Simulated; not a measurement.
# TiBe12: pressure 3 GPa

The reference is TiBe₁₂ (space group I4/mmm, No. 139; a = 7.299 Å, c = 4.127 Å; a cell from a computed database, its experimental status unchecked).

Now apply this change: cell and atoms relaxed at a pressure of 3 GPa.

Method: PBEsol, spin-orbit coupling left out. Settings: 10×10×10 k-points, 0.05 eV Fermi–Dirac smearing.

| quantity | base | changed | shift |
|---|---|---|---|
| volume per atom | 8.46 Å³ | 8.27 Å³ | -0.19 Å³ |
| lattice parameter a | 7.299 Å | 7.246 Å | -0.053 Å |
| shortest interatomic distance | 2.063 Å | 2.047 Å | -0.0165 Å |
| enthalpy H = E + PV relative to the base's energy | – | +0.16 eV/atom | – |
| band gap | zero | zero | – |

Load acts through the strain it causes; cell and atoms are relaxed under it. Stability against distortions was not tested. The final runs are not spin-polarised. The density of states at the Fermi level is low, about 0.22 states/eV per atom in both cells.
